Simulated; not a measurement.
**Cu on the 1x1 (101) surface of anatase TiO2 (cut with top plane O), one in a 1x1 cell, started at the site 'bridge O-O-O (span 3.8 Å)'**

Host crystal: anatase TiO2, with a band gap (PBE, scalar-relativistic without spin-orbit coupling).

These are PBE (plane waves to 420 eV, PAW) values and carry that method's errors.

Slab: 19 atoms, 9.4 Å thick at the start under the adsorbate (thin: gaps and levels are the slab's own); k 6x4x1, smearing 0.01 eV, dipole-corrected; 7 atoms held, the rest relaxed; no symmetry held; spin-polarised, ending with about 0.6 μB a cell, a value that depends on the mesh; orders that need a larger cell were not tried, no spin-orbit, no U, no dispersion correction. The slab shows no gap over 0.04 eV on its mesh. At the end the Cu has one close O neighbour and two more distant ones, with Ti atoms farther out. In PBE it is, or lies within 0.03 eV of, the lowest of the starts that converged.

```
Property                                                                                                                Value
--------------------------------------------------------------------------------------  -------------------------------------
adsorption energy against an atom of fcc Cu                                                                           1.88 eV
work function of the top face                                                                                         3.40 eV
change of the step from the bottom to the top vacuum level, against the clean slab                                   -1.35 eV
energy released by relaxation                                                                                         0.87 eV
height of the binding atom over the mean of the host atoms within 0.3 Å of the top one                                31.8 pm
nearest host atoms of the binding atom                                                  O at 1.93 Å, O at 2.42 Å, O at 2.52 Å
largest move of a host atom                                                                                            0.36 Å
cost                                                                                           around 22 core-minutes (rough)
```

A negative adsorption energy means that the adsorbate is more stable on the surface than in its reference.
